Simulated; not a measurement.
The reference is Mg$_{2}$Si (space group Fm-3m, No. 225; a = 6.3397 Å).

Computed with an electronic-structure code, r2SCAN, PAW, cutoff 500 eV, no SOC, earlier PAW set.

Before the change:

The gap character comes out as indirect, Γ → X.

Modification: 0.127 electrons added to each cell, a density of 2.0×10^21 cm⁻³, with a uniform compensating background at fixed cell and a 300 K Fermi–Dirac width.

### Question
What does the calculation give for the Fermi level from band edge after the change?

### Answer
The Fermi level relative to the doped band's edge (positive inside the band; to 0.05 eV) comes out as +0.55 eV.

### Question
Estimate the effect on the gap character.

### Answer
The gap character is still indirect, Γ → X.

Charged cell with a jellium background: band edges are those of the host's band count, energies are not comparable with the neutral cell, and many-body gap narrowing is missing. No phonon test of stability was made.
